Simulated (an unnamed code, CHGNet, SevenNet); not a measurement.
Candidate structures of TeO2, relaxed level by level: TeO2 (P2₁2₁2₁, No. 19); TeO2 (P4₁2₁2, No. 92); TeO2 (Pbca, No. 61). Levels: the machine-learned potential CHGNet 0.3.0 (trained on PBE and PBE+U data), the machine-learned potential SevenNet-0 (trained on PBE and PBE+U data), LDA in the unnamed code (plane waves, PAW), PBEsol (unnamed code, PAW), r²SCAN (plane waves, PAW; the unnamed code).

Problem. Which structure has the lowest energy at each level, and how far above it lie the others?

Solution. Lowest: CHGNet 0.3.0, TeO2 (P2₁2₁2₁, No. 19) (within 10 meV/atom of TeO2 (Pbca, No. 61), too close to call); SevenNet-0, TeO2 (P2₁2₁2₁, No. 19) (within 10 meV/atom of TeO2 (Pbca, No. 61), too close to call); LDA, TeO2 (P4₁2₁2, No. 92) (within 10 meV/atom of TeO2 (Pbca, No. 61), too close to call); PBEsol, TeO2 (Pbca, No. 61) (within 10 meV/atom of TeO2 (P4₁2₁2, No. 92), too close to call); r²SCAN, TeO2 (P2₁2₁2₁, No. 19) (within 10 meV/atom of TeO2 (Pbca, No. 61), too close to call). Energies above the lowest of these candidates, meV/atom:

```csv
structure,CHGNet 0.3.0,SevenNet-0,LDA,PBEsol,r²SCAN
"TeO2 (P2₁2₁2₁, No. 19)",0,0,12,11,0
"TeO2 (Pbca, No. 61)",8,0,4,0,1
"TeO2 (P4₁2₁2, No. 92)",18,6,0,4,1
```

Found unstable where tested (negative elastic eigenvalue or imaginary modes): TeO2 (Pbca, No. 61) with SevenNet-0.

Started from a measured cell: TeO2 (P4₁2₁2, No. 92); TeO2 (P2₁2₁2₁, No. 19); TeO2 (Pbca, No. 61).

Static-lattice energies; the order changes from level to level, so differences under 10 meV/atom don't settle which phase is stable, and other structures than these can lie lower.

Machine-learned potentials (CHGNet 0.3.0, SevenNet-0) are trained on DFT data: a solid inside that data is no test of them.
